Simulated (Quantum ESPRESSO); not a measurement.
Worked example: self-consistent single point of a (001) slab of NbC (cut from a parent of space group no. 225; 8 atoms in the cell) in Quantum ESPRESSO.

Level of theory: PBE, PSlibrary ultrasoft (PBE, semicore) pseudopotentials (plane waves; Quantum ESPRESSO 7.5).

```yaml
crystal:
  lattice:
    - [3.23615, 0.00000, 0.00000]
    - [0.00000, 3.23615, 0.00000]
    - [0.00000, 0.00000, 18.76210]
  atoms:
    - { symbol: C, position: [0.50000, 0.50000, 0.43993] }
    - { symbol: C, position: [0.00000, 0.00000, 0.31979] }
    - { symbol: C, position: [0.50000, 0.50000, 0.68021] }
    - { symbol: C, position: [0.00000, 0.00000, 0.56007] }
    - { symbol: Nb, position: [0.00000, 0.00000, 0.43993] }
    - { symbol: Nb, position: [0.50000, 0.50000, 0.31979] }
    - { symbol: Nb, position: [0.00000, 0.00000, 0.68021] }
    - { symbol: Nb, position: [0.50000, 0.50000, 0.56007] }
```

Reference input (self-consistent single point, DFT, PBE, plane waves, GBRV 1.5 ultrasoft (PBE) pseudopotentials): ecutwfc = 40 Ry; ecutrho = 320 Ry; occupations = smearing; smearing = cold; degauss = 0.0036749 Ry; potentials = {C: c_pbe_v1.2.uspp.F.UPF, Nb: nb_pbe_v1.uspp.F.UPF}; K_POINTS = automatic 8 8 1 0 0 0; conv_thr = 1e-10 Ry; mixing_beta = 0.4. This run's input differs from it in these lines:

```diff
@@ -14,4 +14,4 @@
  ntyp = 2
- ecutwfc = 40
- ecutrho = 320
+ ecutwfc = 55
+ ecutrho = 440
  occupations = 'smearing'
@@ -25,4 +25,4 @@
 ATOMIC_SPECIES
-C     12.0110  c_pbe_v1.2.uspp.F.UPF
-Nb    92.9064  nb_pbe_v1.uspp.F.UPF
+C     12.0110  C.pbe-n-rrkjus_psl.1.0.0.UPF
+Nb    92.9064  Nb.pbe-spn-rrkjus_psl.1.0.0.UPF
 ATOMIC_POSITIONS {crystal}
```

Output (repeated stretches shortened):

```
     Self-consistent Calculation

     iteration #  1     ecut=    55.00 Ry     beta= 0.40

     negative rho (up, down):  2.054E-04 0.000E+00

     total energy              =    -520.71194072 Ry
     estimated scf accuracy    <       3.48021227 Ry

     iteration #  2     ecut=    55.00 Ry     beta= 0.40

     negative rho (up, down):  1.587E-04 0.000E+00

     total energy              =    -518.70529044 Ry
     estimated scf accuracy    <      31.40947458 Ry

     iteration #  3     ecut=    55.00 Ry     beta= 0.40

     negative rho (up, down):  1.328E-04 0.000E+00

     total energy              =    -521.38214045 Ry
     estimated scf accuracy    <      10.62278336 Ry

   [... 16 blocks of this kind left out ...]

     iteration # 20     ecut=    55.00 Ry     beta= 0.40

     negative rho (up, down):  2.554E-04 0.000E+00

     total energy              =    -521.95897677 Ry
     estimated scf accuracy    <          1.0E-10 Ry

     iteration # 21     ecut=    55.00 Ry     beta= 0.40

     negative rho (up, down):  2.554E-04 0.000E+00
     End of self-consistent calculation

     the Fermi energy is     6.8307 ev

!    total energy              =    -521.95897677 Ry
     estimated scf accuracy    <          9.2E-11 Ry
     smearing contrib. (-TS)   =       0.00004140 Ry
     internal energy E=F+TS    =    -521.95901818 Ry

     convergence has been achieved in  21 iterations

     negative rho (up, down):  2.554E-04 0.000E+00

     Forces acting on atoms (cartesian axes, Ry/au):

     atom    1 type  1   force =     0.00000000    0.00000000   -0.04706696
     atom    2 type  1   force =     0.00000000    0.00000000   -0.03547706
     atom    3 type  1   force =     0.00000000    0.00000000    0.03547706
     atom    4 type  1   force =     0.00000000    0.00000000    0.04706696
     atom    5 type  2   force =     0.00000000    0.00000000   -0.00001869
   [... lines left out ...]
     Total force =     0.168051     Total SCF correction =     0.000054
   [... lines left out ...]

     negative rho (up, down):  2.554E-04 0.000E+00
          total   stress  (Ry/bohr**3)                   (kbar)     P=     -104.22
  -0.00079560   0.00000000   0.00000000         -117.04        0.00        0.00
   0.00000000  -0.00079560   0.00000000            0.00     -117.04        0.00
   0.00000000   0.00000000  -0.00053428            0.00        0.00      -78.60

   JOB DONE.
```

The run converged in 21 iterations. Against the reference run the largest force goes from 2.680 to 2.653 eV/Å.

The starting cell comes from a database of computed structures (which also holds hypothetical and non-ambient phases and stackings), without a prior relaxation at this level. The slab is cut from that crystal, and its faces are unrelaxed. Its lattice was rescaled in the plane by a random factor within 2.5 % of one. Spin polarisation is off. Forces in this geometry exceed 1 eV/Å.

Cost on one core of a shared machine: roughly 2.5 min.
